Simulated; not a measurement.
Start from CdSe in the zinc blende structure (space group F-43m, No. 216).

```xyz
2
Lattice="0.0000 3.0408 3.0408 3.0408 0.0000 3.0408 3.0408 3.0408 0.0000" Properties=species:S:1:pos:R:3 pbc="T T T"
Cd     0.0000     0.0000     0.0000
Se     1.5204     1.5204     1.5204
```

Cartesian axes are those of the cell as printed.

The values are results of DFT with PBEsol, PAW potentials and a 420 eV plane-wave cutoff, scalar-relativistic without spin-orbit coupling, not measurements.

Now apply this change: an isotropic linear strain of −0.50 %, atoms relaxed at fixed cell.

Predict the stress tensor and what it implies for the stiffness.

Stress of the strained cell less that of the base (GPa, compression positive):
```
   0.81    0.00    0.00
   0.00    0.81    0.00
   0.00    0.00    0.81
```

Then B = −ΔP/(ΔV/V₀) with ΔV/V₀ = -0.0149 gives secant stiffness values (nonlinear terms included at this strain): B ≈ 54 GPa.

No phonon test of stability was made.
